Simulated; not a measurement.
Ga vacancy + O on the N site (V_Ga+O_N) in wurtzite GaN (the name describes the start): one set of geometries, relaxed with PBE, evaluated (PAW, plane waves to 420 eV, 500 eV under r2SCAN) with PBE, r2SCAN.

Cell and caveats: 96-site cell; 2×2×2 shifted k-points; start: the Ga site; N 1.98 Å away, along c; charged states image-corrected; corrections reach 1.2 eV, so highly charged states may be off by several tenths; relaxed from one start, so a lower configuration may exist; flagged in the runs: a host whose relaxation on this sampling wasn't shown to rest, a strain field that reaches the edge of the cell.

| quantity | PBE | r2SCAN |
|---|---|---|
| host gap (eV) | 1.71 | 2.12 |
| neutral formation energy against alpha gallium, N2 molecule in a box, O2 molecule in a box (eV) | 2.81 | 3.18 |
| largest moment on one atom at charge 0 (μB) | 0.41 | 0.48 |

PBE narrows the gap by 0.41 eV against r2SCAN, the highest level run.

The program is an electronic-structure code.
